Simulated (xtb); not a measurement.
xtb 6.7.1, GFN1-xTB: Fe(Br)(hfac)(OH2)2, charge 0, multiplicity 5, 22 atoms. The geometry is a generated start, not checked to be a minimum at this level.

- method = GFN1-xTB
- --acc = 1 (default)
- --etemp (K) = 300 (default)
- detailed input (--input) = none: ANC optimiser, Lindh (1995) Hessian, microcycle=20, maxdispl=1.0, hlow=0.01 (default)
- basis functions = 90
- valence electrons = 106

```xyz
22

Fe    -0.1597     1.7389     1.0036
Br     1.5568     3.0849     1.4805
F      0.4277    -2.8354     2.3920
C      0.9706    -2.6890     1.1782
F      0.6402    -3.7723     0.4676
F      2.3020    -2.7188     1.3392
C      0.5099    -1.3687     0.5205
C      0.5523    -1.3267    -0.8733
C      0.1932    -0.1654    -1.5623
C      0.3000    -0.2578    -3.1013
F     -0.0637     0.8848    -3.6888
F      1.5445    -0.5408    -3.5066
F     -0.4945    -1.2218    -3.5938
O     -0.2032     0.9195    -1.0964
O      0.1610    -0.4660     1.3064
H      0.8721    -2.1938    -1.4260
O     -1.9112     2.9864     0.0129
H     -1.9635     2.7063    -0.9063
H     -1.8564     3.9479     0.0106
O     -1.2765     1.2870     3.0526
H     -0.8662     1.6707     3.8330
H     -1.2355     0.3299     3.1578
```

Charge 0 and multiplicity 5 are set for this test and not shown to be the ground state. GFN-xTB has no spin term: --uhf 4 sets the occupations alone.

The structure is relaxed from this start with --opt LEVEL for the levels crude, sloppy, loose, lax, normal, tight, vtight, extreme, once each. Up to the end of the extreme run atoms move by at most 1.2 Å along an axis.

### Question
What is the loosest level that ends within 1 meV of the extreme run, and how many cycles does it take?

### Answer
tight: 98 cycles against 114, ending 0.13 meV above.

```
level    cycles  energy above the extreme run (meV)  gradient norm (eV/Å)
-------  ------  ----------------------------------  --------------------
crude         5                                  49                  0.15
sloppy        6                                  47                  0.11
loose         9                                  43                  0.15
lax          10                                  42                 0.092
normal       23                                  39                 0.026
tight        98                                0.13                 0.018
vtight      113                          under 0.01                0.0015
extreme     114                                   —                0.0010
```
